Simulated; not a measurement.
Start of a relaxation of In-slab on WSe2 (a run towards one local minimum of the spacing) (WSe2 trigonal-prismatic (1H); facing atoms over hollows or bridges; layers strained to one cell):

```yaml
crystal:
  lattice:
    - [3.28548, 0.00000, 0.00000]
    - [-1.64274, 2.84531, 0.00000]
    - [0.00000, 0.00000, 32.40100]
  atoms:
    - { symbol: Se, position: [0.66667, 0.33333, 0.27777] }
    - { symbol: W, position: [0.33333, 0.66667, 0.32962] }
    - { symbol: Se, position: [0.66667, 0.33333, 0.38147] }
    - { symbol: In, position: [0.00000, 0.00000, 0.47097] }
    - { symbol: In, position: [0.66667, 0.33333, 0.55472] }
    - { symbol: In, position: [0.33333, 0.66667, 0.63847] }
    - { symbol: In, position: [0.00000, 0.00000, 0.72222] }
```

All values below come from PBE+D3(BJ) (plane waves to 420 eV, PAW). No spin–orbit coupling. Its k-point mesh 15×15×1, Fermi–Dirac width 0.05 eV. A dipole correction is on.

Held fixed: the whole cell; x and y of atoms 6, 7 are held; free forces relaxed under 0.012 eV/Å.

### Question
What does it relax into, and how much energy is released?

### Answer
The energy falls by 0.011 eV, and the end has space group P3m1, which the start had and the run cannot lower; the largest move of an atom within the cell is 0.072 Å (In5).

```yaml
crystal:
  lattice:
    - [3.28548, 0.00000, 0.00000]
    - [-1.64274, 2.84531, 0.00000]
    - [0.00000, 0.00000, 32.40100]
  atoms:
    - { symbol: Se, position: [0.66667, 0.33333, 0.27623] }
    - { symbol: W, position: [0.33333, 0.66667, 0.32824] }
    - { symbol: Se, position: [0.66667, 0.33333, 0.38044] }
    - { symbol: In, position: [0.00000, 0.00000, 0.47296] }
    - { symbol: In, position: [0.66667, 0.33333, 0.55695] }
    - { symbol: In, position: [0.33333, 0.66667, 0.63824] }
    - { symbol: In, position: [0.00000, 0.00000, 0.72219] }
```
